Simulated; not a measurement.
# A computed series for LiNbO3: pressure series

Base system: LiNbO$_{3}$ (space group R-3c, No. 167; a = 5.223 Å, c = 13.795 Å (hexagonal axes)).

Cell and atoms are relaxed at each pressure.

The values are results of PBE (PAW; 420 eV plane waves; scalar-relativistic without spin-orbit coupling), not measurements.

```tsv
change	shortest interatomic distance	gap character	c/a ratio
base	1.987 Å	indirect, Γ–S₀ (43 % along) → F	2.641
pressure −2 GPa	2.002 Å	indirect, Γ–S₀ (43 % along) → F	2.639
pressure −1 GPa	1.998 Å	indirect, Γ–S₀ (43 % along) → F	2.640
pressure 0.3 GPa	1.985 Å	indirect, Γ–S₀ (43 % along) → F	2.641
pressure 0.7 GPa	(withheld)	indirect, Γ–S₀ (43 % along) → F	2.642
pressure 1.5 GPa	(withheld)	indirect, Γ–S₀ (43 % along) → F	2.642
pressure 3 GPa	1.956 Å	indirect, Γ–S₀ (43 % along) → F	2.643
pressure 5 GPa	1.938 Å	indirect, Γ–S₀ (43 % along) → F	2.643
pressure 7.5 GPa	1.917 Å	indirect, Γ → F	2.642
pressure 10 GPa	1.898 Å	indirect, Γ → F	2.640
```

Q: Some entries are withheld; estimate them.

A: 
- pressure 0.7 GPa, shortest interatomic distance: 1.979 Å
- pressure 1.5 GPa, shortest interatomic distance: 1.971 Å

Load acts through the strain it causes; cell and atoms are relaxed under it. Stability against distortions was not tested. Competing high-pressure phases were not computed.
